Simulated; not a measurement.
Starting structure for a constructed model of the (0001) surface of hcp Hf, a pseudomorphic layer of Zr in the host's stacking (bottom of the slab: a bare face, its two planes held).

```xyz
7
Lattice="3.2049 0.0000 0.0000 -1.6024 2.7755 0.0000 0.0000 0.0000 32.0000" Properties=species:S:1:pos:R:3 pbc="T T T"
Hf     1.6024     0.9252     8.1102
Hf     0.0000     1.8503    10.6439
Hf     1.6024     0.9252    13.1775
Hf     0.0000     1.8503    15.7111
Hf     1.6024     0.9252    18.2448
Hf     0.0000     1.8503    20.7784
Zr     1.6024     0.9252    23.8898
```

Method: PBE (plane waves to 420 eV, PAW).

Set-up: 7 atoms, 15.8 Å thick at the start; mesh 13x13x1; 0.1 eV smearing; dipole correction on; 2 atoms held, the rest relaxed; symmetry of the start imposed; no spin, no spin-orbit, no U. Held atoms (counted from 1): 1, 2.

Problem. Which atoms move most when this structure relaxes, how far, and what energy is gained?

Solution. the energy falls by 0.49 eV. It is one candidate, not shown to be the stable structure of the face. Moves over a fifth of the largest (Å, atoms counted from 1):

```tsv
atom	Δx	Δy	Δz
Zr7	0.00	0.00	-0.62
```

Path of the relaxation:

```csv
step,E − E_final (eV),largest force component (eV/Å)
1,0.488,1.029
2,0.210,0.817
3,0.034,0.394
4,0.020,0.465
5,0.003,0.180
6,0.000,0.006
7,0.000,0.006
```
